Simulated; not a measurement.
We look at the energy of one form of W over another. The value is E(A) − E(B), in meV per atom.

A: W (Fd-3m), 6 atoms in the cell; this is a structure built by hand that this text hasn't matched to a measured one; spin state with PBE: run without spin, k-point mesh 12×12×12 on the run's own vectors.
```yaml
crystal:
  lattice:
    - [0.00000, 3.69514, 3.69514]
    - [3.69514, 0.00000, 3.69514]
    - [3.69514, 3.69514, 0.00000]
  atoms:
    - { symbol: W, position: [0.00000, 0.00000, 0.00000] }
    - { symbol: W, position: [0.25000, 0.25000, 0.25000] }
    - { symbol: W, position: [0.62500, 0.12500, 0.62500] }
    - { symbol: W, position: [0.62500, 0.62500, 0.12500] }
    - { symbol: W, position: [0.12500, 0.62500, 0.62500] }
    - { symbol: W, position: [0.62500, 0.62500, 0.62500] }
```

B: W (bcc, Im-3m), 1 atom in the cell; spin state with PBE: run without spin, k-point mesh 26×26×26 on the run's own vectors.
```yaml
crystal:
  lattice:
    - [-1.59185, 1.59185, 1.59185]
    - [1.59185, -1.59185, 1.59185]
    - [1.59185, 1.59185, -1.59185]
  atoms:
    - { symbol: W, position: [0.00000, 0.00000, 0.00000] }
```

Plane-wave PAW calculations with the program, its default PAW set, cutoff 420 eV, 500 eV for r2SCAN. The structures are at rest with PBE; other levels are single points on them. Neutral cells; Fermi-Dirac smearing of at most 0.10 eV in the solids, energies taken to zero width. The lattices are those relaxed with PBE, so at other levels the solids can be strained, which adds to the spread. A dispersion term (D3(BJ), or D4 for r2SCAN) was computed beside these levels and is taken off wherever the name lacks it. No zero-point or thermal terms. No structure search was made; lower ones may exist. Spin-orbit coupling is left out. No phonons were computed, so the higher form may be unstable once its symmetry is let go.

Problem. Give the value at the level r2SCAN.

Solution. 503 meV/atom for A less B, so W (bcc, Im-3m) (B) lies lower.

Problem. How does the value move with the functional?

Solution. 
| Method | value (meV/atom) | less r2SCAN |
|---|---|---|
| PBE | 453 | -50 |

The levels span 50 meV/atom, from PBE (453) to r2SCAN (503).
